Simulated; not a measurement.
Starting structure for the (211) surface of antifluorite Mg2Si in its 1x1 cell (cut with top plane 2 Mg + Si, bottom plane 2 Mg + Si), outermost plane spacing 1.30 Å in the ideal cut.

```yaml
crystal:
  lattice:
    - [4.49948, 0.00000, 0.00000]
    - [0.00000, 11.02143, 0.00000]
    - [0.00000, 0.00000, 28.00000]
  atoms:
    - { symbol: Mg, position: [0.50000, 0.58333, 0.29125] }
    - { symbol: Mg, position: [0.50000, 0.08333, 0.29125] }
    - { symbol: Si, position: [0.50000, 0.33333, 0.29125] }
    - { symbol: Mg, position: [0.00000, 0.91667, 0.33764] }
    - { symbol: Mg, position: [0.00000, 0.41667, 0.33764] }
    - { symbol: Si, position: [0.00000, 0.66667, 0.33764] }
    - { symbol: Mg, position: [0.50000, 0.25000, 0.38403] }
    - { symbol: Mg, position: [0.50000, 0.75000, 0.38403] }
    - { symbol: Si, position: [0.50000, 0.00000, 0.38403] }
    - { symbol: Mg, position: [0.00000, 0.58333, 0.43042] }
    - { symbol: Mg, position: [0.00000, 0.08333, 0.43042] }
    - { symbol: Si, position: [0.00000, 0.33333, 0.43042] }
    - { symbol: Mg, position: [0.50000, 0.91667, 0.47681] }
    - { symbol: Mg, position: [0.50000, 0.41667, 0.47681] }
    - { symbol: Si, position: [0.50000, 0.66667, 0.47681] }
    - { symbol: Mg, position: [0.00000, 0.25000, 0.52319] }
    - { symbol: Mg, position: [0.00000, 0.75000, 0.52319] }
    - { symbol: Si, position: [0.00000, 0.00000, 0.52319] }
    - { symbol: Mg, position: [0.50000, 0.58333, 0.56958] }
    - { symbol: Mg, position: [0.50000, 0.08333, 0.56958] }
    - { symbol: Si, position: [0.50000, 0.33333, 0.56958] }
    - { symbol: Mg, position: [0.00000, 0.91667, 0.61597] }
    - { symbol: Mg, position: [0.00000, 0.41667, 0.61597] }
    - { symbol: Si, position: [0.00000, 0.66667, 0.61597] }
    - { symbol: Mg, position: [0.50000, 0.25000, 0.66236] }
    - { symbol: Mg, position: [0.50000, 0.75000, 0.66236] }
    - { symbol: Si, position: [0.50000, 0.00000, 0.66236] }
    - { symbol: Mg, position: [0.00000, 0.58333, 0.70875] }
    - { symbol: Mg, position: [0.00000, 0.08333, 0.70875] }
    - { symbol: Si, position: [0.00000, 0.33333, 0.70875] }
```

These are PBE (plane waves to 420 eV, PAW) values and carry that method's errors.

Model: 30-atom slab, Mg20Si10, 11.7 Å thick at the start, 6x3x1 mesh, Fermi-Dirac 0.025 eV, dipole correction, all atoms relaxed; held to the start's symmetry, so lower structures may exist; no spin (no spin-polarised run to compare, though such a face may carry moments), no spin-orbit, no U.

Q: Which atoms move most when this structure relaxes, how far, and what energy is gained?

A: the energy falls by 0.59 eV. Moves over a fifth of the largest (Å, atoms counted from 1):

```
atom    Δx     Δy     Δz
----  ----  -----  -----
Mg2   0.00   0.30   0.12
Mg28  0.00  -0.30  -0.12
Mg5   0.00  -0.19  -0.15
Mg25  0.00   0.19   0.15
Mg1   0.00  -0.13   0.18
Mg29  0.00   0.13  -0.18
Mg4   0.00  -0.14   0.10
Mg7   0.00   0.16  -0.02
Mg23  0.00  -0.16   0.02
Mg26  0.00   0.14  -0.10
Si9   0.00   0.01  -0.10
Si24  0.00  -0.01   0.10
Si3   0.00   0.04  -0.07
Mg11  0.00   0.07  -0.05
Mg19  0.00  -0.07   0.05
Si30  0.00  -0.04   0.07
```

Path of the relaxation:

```
step  E − E_final (eV)  largest force component (eV/Å)
----  ----------------  ------------------------------
1                0.589                           0.827
2                0.091                           0.248
3                0.018                           0.146
4                0.004                           0.046
5                0.001                           0.021
6                0.000                           0.005
```
